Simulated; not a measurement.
A periodic cell of MgS (rock salt) whose third vector is tilted, so that it holds one planar fault; atoms relaxed along the normal.

```xyz
12
Lattice="3.6982 0.0000 0.0000 -1.8491 3.2027 0.0000 0.6164 0.0000 18.1173" Properties=species:S:1:pos:R:3 pbc="T T T"
Mg     0.0000     0.0000    17.2720
S      0.0000     0.0000     3.8325
Mg     0.0000     2.1351     2.2919
S      0.0000     2.1351     6.8292
Mg     1.8491     1.0676     5.2915
S      1.8491     1.0676     0.8628
Mg     0.0000     0.0000     8.2879
S      0.0000     0.0000    12.8227
Mg     0.0000     2.1351    11.2847
S      0.0000     2.1351    15.8216
Mg     1.8491     1.0676    14.2807
S      1.8491     1.0676     9.8259
```

k-points: Γ-centred 8×8×2 mesh; occupations: Fermi-Dirac, 0.050 eV; spin polarisation not allowed. No spin-orbit coupling.

Q: By how much is the crystal slipped, and what fault energy does PBE give against the unslipped cell?

A: On the {111} plane the upper crystal moved by 2/12 of 1/2<110>, a shift of (0.62, 0.00) Å; the fault energy is 347 mJ/m² at the held height of the stack.
